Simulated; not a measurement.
A geometry from early in the relaxation of H on the 1x1 (0001) surface of hcp Y, one in a 1x1 cell, started at the site 'hollow Y-Y-Y'.

```
CELL_PARAMETERS angstrom
      3.65768     0.00000     0.00000
     -1.82884     3.16765     0.00000
      0.00000     0.00000    28.00000
ATOMIC_POSITIONS crystal
  Y  0.66667 0.33333 0.34940
  Y  0.33333 0.66667 0.44821
  Y  0.66667 0.33333 0.55179
  Y  0.33333 0.66667 0.65060
  H  0.00000 0.00000 0.68060
```

Model: 5-atom slab, 8.4 Å thick at the start under the adsorbate (thin: gaps and levels are the slab's own), 10x10x1 mesh, Fermi-Dirac 0.1 eV, dipole correction, one frame; held to the start's symmetry, so lower structures may exist; no spin, no spin-orbit, no U, no dispersion correction.

Q: Which of the free atoms feel forces over three tenths of the largest in PBE, and what are they? Held atoms (counted from 1): 1, 2.

A: 

| atom | Fx (eV/Å) | Fy | Fz |
|---|---|---|---|
| Y3 | 0.00 | 0.00 | -0.44 |
| H5 | 0.00 | 0.00 | 0.35 |
